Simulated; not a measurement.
Start of a relaxation of (Si)7/(ZnS)7 zinc blende (110) superlattice on Si -2.0%:

```yaml
crystal:
  lattice:
    - [3.79166, 0.00000, 0.00000]
    - [0.00000, 5.35800, 0.00000]
    - [0.00000, 0.00000, 27.37829]
  atoms:
    - { symbol: Si, position: [0.00000, 0.00000, 0.00000] }
    - { symbol: Si, position: [0.50000, 0.25000, 0.00000] }
    - { symbol: Si, position: [0.50000, 0.50000, 0.07165] }
    - { symbol: Si, position: [0.00000, 0.75000, 0.07165] }
    - { symbol: Si, position: [0.00000, 0.00000, 0.14330] }
    - { symbol: Si, position: [0.50000, 0.25000, 0.14330] }
    - { symbol: Si, position: [0.50000, 0.50000, 0.21494] }
    - { symbol: Si, position: [0.00000, 0.75000, 0.21494] }
    - { symbol: Si, position: [0.00000, 0.00000, 0.28659] }
    - { symbol: Si, position: [0.50000, 0.25000, 0.28659] }
    - { symbol: Si, position: [0.50000, 0.50000, 0.35824] }
    - { symbol: Si, position: [0.00000, 0.75000, 0.35824] }
    - { symbol: Si, position: [0.00000, 0.00000, 0.42989] }
    - { symbol: Si, position: [0.50000, 0.25000, 0.42989] }
    - { symbol: Zn, position: [0.50000, 0.50000, 0.50132] }
    - { symbol: S, position: [0.00000, 0.75000, 0.50132] }
    - { symbol: Zn, position: [0.00000, 0.00000, 0.57253] }
    - { symbol: S, position: [0.50000, 0.25000, 0.57253] }
    - { symbol: Zn, position: [0.50000, 0.50000, 0.64374] }
    - { symbol: S, position: [0.00000, 0.75000, 0.64374] }
    - { symbol: Zn, position: [0.00000, 0.00000, 0.71494] }
    - { symbol: S, position: [0.50000, 0.25000, 0.71494] }
    - { symbol: Zn, position: [0.50000, 0.50000, 0.78615] }
    - { symbol: S, position: [0.00000, 0.75000, 0.78615] }
    - { symbol: Zn, position: [0.00000, 0.00000, 0.85736] }
    - { symbol: S, position: [0.50000, 0.25000, 0.85736] }
    - { symbol: Zn, position: [0.50000, 0.50000, 0.92857] }
    - { symbol: S, position: [0.00000, 0.75000, 0.92857] }
```

These are PBE (plane waves to 420 eV, PAW) values and carry that method's errors. No spin–orbit coupling. Its k-point mesh 6×5×1, Fermi–Dirac width 0.01 eV.

Held fixed: cell quantities a, b, angles; free forces relaxed under 0.02 eV/Å.

Problem. What does it relax into, and how much energy is released?

Solution. The energy falls by 0.446 eV, and the end has space group Pmm2, which the start had and the run cannot lower.

```yaml
crystal:
  lattice:
    - [3.79166, 0.00000, 0.00000]
    - [0.00000, 5.35800, 0.00000]
    - [0.00000, 0.00000, 27.35158]
  atoms:
    - { symbol: Si, position: [0.00000, 0.97974, 0.00170] }
    - { symbol: Si, position: [0.50000, 0.23141, 0.99995] }
    - { symbol: Si, position: [0.50000, 0.45922, 0.07289] }
    - { symbol: Si, position: [0.00000, 0.71326, 0.07102] }
    - { symbol: Si, position: [0.00000, 0.96089, 0.14298] }
    - { symbol: Si, position: [0.50000, 0.21507, 0.14393] }
    - { symbol: Si, position: [0.50000, 0.46051, 0.21494] }
    - { symbol: Si, position: [0.00000, 0.71488, 0.21494] }
    - { symbol: Si, position: [0.00000, 0.96089, 0.28691] }
    - { symbol: Si, position: [0.50000, 0.21507, 0.28596] }
    - { symbol: Si, position: [0.50000, 0.45922, 0.35700] }
    - { symbol: Si, position: [0.00000, 0.71326, 0.35887] }
    - { symbol: Si, position: [0.00000, 0.97974, 0.42819] }
    - { symbol: Si, position: [0.50000, 0.23141, 0.42994] }
    - { symbol: Zn, position: [0.50000, 0.50412, 0.49757] }
    - { symbol: S, position: [0.00000, 0.77852, 0.50071] }
    - { symbol: Zn, position: [0.00000, 0.03925, 0.57217] }
    - { symbol: S, position: [0.50000, 0.29128, 0.57335] }
    - { symbol: Zn, position: [0.50000, 0.53607, 0.64411] }
    - { symbol: S, position: [0.00000, 0.79082, 0.64331] }
    - { symbol: Zn, position: [0.00000, 0.03531, 0.71494] }
    - { symbol: S, position: [0.50000, 0.29004, 0.71494] }
    - { symbol: Zn, position: [0.50000, 0.53607, 0.78577] }
    - { symbol: S, position: [0.00000, 0.79082, 0.78658] }
    - { symbol: Zn, position: [0.00000, 0.03925, 0.85772] }
    - { symbol: S, position: [0.50000, 0.29128, 0.85654] }
    - { symbol: Zn, position: [0.50000, 0.50412, 0.93232] }
    - { symbol: S, position: [0.00000, 0.77852, 0.92918] }
```
